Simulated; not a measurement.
# MgSe (P6₃mc, No. 186, 4 atoms in the cell; start mp-1018040; a measured phase of this formula has another space group)

Calculation: r²SCAN0 (plane waves, PAW).

Settings: plane-wave cutoff 520 eV, 9×9×4 k mesh (along the axes of the cell as run), Fermi–Dirac smearing 0.01 eV, scalar-relativistic PAW data made under PBE.

Cell (relaxed with PBEsol):

```
CELL_PARAMETERS angstrom
      4.21943     0.00000     0.00000
     -2.10971     3.65413     0.00000
      0.00000     0.00000     6.78487
ATOMIC_POSITIONS crystal
  Mg 0.66667 0.33333 0.49766
  Mg 0.33333 0.66667 0.99766
  Se 0.66667 0.33333 0.87734
  Se 0.33333 0.66667 0.37734
```

```yaml
band_gap: 4.69 eV (on the SCF k mesh)
```

Note: cell and atoms aren't relaxed at this level (pressure -0.2 GPa).

Spin–orbit coupling is not included.

Static lattice: no zero-point or thermal effects.

A start named mp-… is a Materials Project structure, which need not be a measured phase.

The program is an electronic-structure code.
